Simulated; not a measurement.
## PbSe, response to strain

The reference is PbSe in the rock salt structure (space group Fm-3m, No. 225; a = 6.218 Å). Axes: x, y, z lie along the cube axes.

Strains are applied to the cell and any free atomic positions relax.

All numbers come from PBE (plane waves to 420 eV, PAW, no spin-orbit coupling).

Candidates:
(a) uniaxial strain ε_zz = +0.50 %
(b) uniaxial strain ε_zz = −1.00 %
(c) uniaxial strain ε_zz = −3.00 %
(d) uniaxial strain ε_zz = +2.00 %

Before the change:

| Item | Result |
|---|---|
| Band gap | 0.43 eV |

Task: Order them by band gap, lowest first.

Result: (c) uniaxial strain ε_zz = −3.00 % (0.31 eV), (b) uniaxial strain ε_zz = −1.00 % (0.40 eV), (a) uniaxial strain ε_zz = +0.50 % (0.45 eV), (d) uniaxial strain ε_zz = +2.00 % (0.48 eV)

With Pb present, leaving out spin-orbit coupling can change the band edges. No phonon test of stability was made.

The program is a first-principles code.
